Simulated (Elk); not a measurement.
A self-consistent single point of Tl (P-3m1, 2 atoms in the cell) with Elk.

Method of the run: PBE, all-electron FP-LAPW, Elk's shipped species files, default APW+lo basis (Elk).

```
Tl
1.0
    1.72481    -2.98746     0.00000
    1.72481     2.98746     0.00000
    0.00000     0.00000     5.50344
Tl
2
Direct
  0.33333   0.66667   0.25909
  0.66667   0.33333   0.75000
```

Reference input (self-consistent single point, DFT, PBE, all-electron FP-LAPW, Elk's shipped species files, default APW+lo basis): xctype = 20; rgkmax = 7; stype = 3; swidth = 0.00367493 Ha; ngridk = 7 7 3. This run's input differs from it in these lines:

```diff
@@ -14,2 +14,8 @@
   0.00367493
+
+epspot
+  3.7e-16
+
+epsengy
+  3.7e-14
```

The program printed (abridged):

```
│ Self-consistent loop started │
│ Loop number : 1 │
 total energy                :     -40580.7377809
│ Loop number : 2 │
 total energy                :     -40580.9349424
RMS change in Kohn-Sham potential (target) :   0.2024106768     (  0.3700000000E-15)
Absolute change in total energy (target)   :   0.1971615241     (  0.3700000000E-13)
│ Loop number : 3 │
 total energy                :     -40580.9824267
RMS change in Kohn-Sham potential (target) :   0.1889697263     (  0.3700000000E-15)
Absolute change in total energy (target)   :   0.9677464865E-01 (  0.3700000000E-13)
│ Loop number : 4 │
   [... lines left out ...]
Absolute change in total energy (target)   :   0.4706525942E-06 (  0.3700000000E-13)
│ Loop number : 198 │
 total energy                :     -40577.3936816
RMS change in Kohn-Sham potential (target) :   0.5175262092E-08 (  0.3700000000E-15)
Absolute change in total energy (target)   :   0.4691537470E-07 (  0.3700000000E-13)
│ Loop number : 199 │
 total energy                :     -40577.3936821
RMS change in Kohn-Sham potential (target) :   0.5802944374E-08 (  0.3700000000E-15)
Absolute change in total energy (target)   :   0.5219917512E-06 (  0.3700000000E-13)
│ Loop number : 200 │
Reached self-consistent loops maximum

Energies :
 Fermi                       :     0.199447800329
 total energy                :     -40577.3936817

Density of states at Fermi energy :    9.897862581
 (states/Hartree/unit cell)

Estimated indirect band gap :   0.1637534028E-01
 from k-point      6 to k-point      6
Estimated direct band gap   :   0.1637534028E-01
 at k-point      6

Charges :
 core                        :    124.0000000
 valence                     :    38.00000000
 interstitial                :    2.839176270
 muffin-tins (core leakage)
  species :    1 (Tl)
   atom    1                 :    79.58041187     (  0.3737306402E-04)
   atom    2                 :    79.58041187     (  0.3737306402E-04)
 total in muffin-tins        :    159.1608237
 total calculated charge     :    161.9980633
 total charge                :    162.0000000
 error                       :   0.1936706832E-02

│ Self-consistent loop stopped │
```

The run ended unconverged after 200 iterations because the energy target lies below the rounding noise of double precision for so large a total energy. The energy itself had settled to about 1e-6 Ha. Thallium is a metal: the printed band gap is only the spacing of levels around the Fermi energy on the finite k-mesh. 

The starting cell has typed, rounded lattice constants, without a prior relaxation at this level. Its lattice was rescaled by up to half a per cent. One atom was moved a little off its site on purpose. Spin-orbit coupling is off. Values depend on the basis (sphere radii, cutoffs, local orbitals), which need not be converged.

Cost on one core of a shared machine: roughly 30 s.
